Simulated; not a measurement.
Lattice constant a of AlB2-type YGa2 at several levels of theory

No measured value is used here.

| level (code) | value (Å) |
|---|---|
| LDA | 4.119 |
| PBE | 4.219 |
| PBEsol | ? |
| PBE-D3(BJ) | 4.184 |

Q: Fill in the missing entries.

A: 
- PBEsol, value (Å): 4.166

The program's density-functional and Hartree–Fock values are scalar-relativistic unless marked +SOC, with PAW data made under PBE.
